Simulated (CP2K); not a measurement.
CP2K run on HfIN (R-3m, 6 atoms in the cell): self-consistent single point.

Method: CP2K 2026.2 with PBEsol, GPW, DZVP-MOLOPT-SR-GTH basis, GTH-PBE potentials (GTH_POTENTIALS).

The change in words: lattice scaled by 0.98. Reference geometry:
```
CELL_PARAMETERS angstrom
     10.98748     0.00000     0.00000
     10.36694     3.64025     0.00000
     10.36694     1.76723     3.18250
ATOMIC_POSITIONS crystal
  Hf 0.79441 0.79441 0.79441
  Hf 0.20559 0.20559 0.20559
  I  0.39305 0.39305 0.39305
  I  0.60695 0.60695 0.60695
  N  0.13994 0.13994 0.13994
  N  0.86006 0.86006 0.86006
```

Reference input (self-consistent single point, DFT PBEsol, GPW, DZVP-MOLOPT-SR-GTH basis, GTH-PBE potentials (GTH_POTENTIALS)): CUTOFF = 500 Ry; REL_CUTOFF = 50 Ry; SMEAR/METHOD = FERMI_DIRAC; ELECTRONIC_TEMPERATURE = 232.09 K; KPOINTS/SCHEME = MONKHORST-PACK 5 5 5; XC_FUNCTIONAL = PBE:PBESOL; Hf/BASIS_SET = DZVP-MOLOPT-SR-GTH-q12; Hf/POTENTIAL = GTH-PBE-q12; I/BASIS_SET = DZVP-MOLOPT-SR-GTH-q7; I/POTENTIAL = GTH-PBE-q7; N/BASIS_SET = DZVP-MOLOPT-SR-GTH-q5; N/POTENTIAL = GTH-PBE-q5. This run's input differs from it in these lines:

```diff
@@ -66,5 +66,5 @@
     &CELL
-      A 10.98748300 0.00000000 0.00000000
-      B 10.36693700 3.64024700 0.00000000
-      C 10.36693700 1.76723200 3.18249800
+      A 10.76773400 0.00000000 0.00000000
+      B 10.15959900 3.56744100 0.00000000
+      C 10.15959900 1.73188700 3.11884800
       PERIODIC XYZ
@@ -72,8 +72,8 @@
     &COORD
-      Hf      25.19976321     4.29575539     2.52820824
-      Hf       6.52159379     1.11172361     0.65428976
-      I       12.46798420     2.12539340     1.25087129
-      I       19.25337280     3.28208560     1.93162671
-      N        4.43918186     0.75673883     0.44536832
-      N       27.28217514     4.65074017     2.73712968
+      Hf      24.69576965     4.20983916     2.47764404
+      Hf       6.39116235     1.08948884     0.64120396
+      I       12.21862536     2.08288497     1.22585385
+      I       18.86830664     3.21644303     1.89299415
+      N        4.35039852     0.74160386     0.43646095
+      N       26.73653348     4.55772414     2.68238705
     &END COORD
```

Output (repeated stretches shortened):

```
 SCF WAVEFUNCTION OPTIMIZATION

  Step     Update method      Time    Convergence         Total energy    Change
     1 NoMix/Diag. 0.40E+00      -     1.75971861      -142.0621462194 -1.42E+02
     2 Broy./Diag. 0.40E+00      -     0.39897172      -139.6515768159  2.41E+00
     3 Broy./Diag. 0.40E+00      -     0.08533110      -141.7138182641 -2.06E+00
     4 Broy./Diag. 0.40E+00      -     0.02598395      -141.5083873199  2.05E-01
     5 Broy./Diag. 0.40E+00      -     0.01311086      -141.2876468515  2.21E-01
     6 Broy./Diag. 0.40E+00      -     0.00668897      -141.3676979673 -8.01E-02
   [... 6 lines left out ...]
    13 Broy./Diag. 0.40E+00      -     0.00000212      -141.3882022139  7.83E-05
    14 Broy./Diag. 0.40E+00      -     0.00000033      -141.3881904764  1.17E-05
    15 Broy./Diag. 0.40E+00      -     0.00000030      -141.3881854377  5.04E-06
    16 Broy./Diag. 0.40E+00      -     0.00000003      -141.3881854310  6.70E-09
  *** SCF run converged in    16 steps ***

  Overlap energy of the core charge distribution:               0.00000002599391
  Self energy of the core charge distribution:               -244.14514772362821
  Core Hamiltonian energy:                                     55.63403239668483
  Hartree energy:                                              68.87377871478857
  Exchange-correlation energy:                                -21.75084884488480
  Electronic entropic energy:                                  -0.00000000000002
  Fermi energy:                                                 0.29295285763610

  Total energy:                                              -141.38818543104574
  Total energy (extrapolated to T->0):                       -141.38818543104574

                     Mulliken Population Analysis

   [... lines left out ...]

 STRESS| Analytical stress tensor [bar]
 STRESS|                        x                   y                   z
 STRESS|      x        5.21781407235E+04   3.86481281976E+02   2.27472225333E+02
 STRESS|      y        3.86481281976E+02   4.99774841184E+04   3.86678460466E+01
 STRESS|      z        2.27472225333E+02   3.86678460466E+01   4.99338363363E+04
 STRESS| 1/3 Trace                                             5.06964870594E+04
```

The run converged in 16 iterations. Against the reference run the free energy rises by 9.2 meV/atom, the pressure goes from -2.33 to 5.07 GPa, the largest force goes from 0.167 to 0.472 eV/Å and the gap on the mesh goes from 1.148 to 1.049 eV.

The starting cell comes from a database of computed structures (which also holds hypothetical and non-ambient phases and stackings), without a prior relaxation at this level. For this run, on top of that: lattice scaled by 0.98. Spin-orbit coupling is off. Values carry the incompleteness of an atom-centred basis. The potentials were made for another functional than the one used. With a pressure of about 5 GPa the cell is away from its equilibrium volume at this level.

Cost on one core of a shared machine: roughly 4 min.
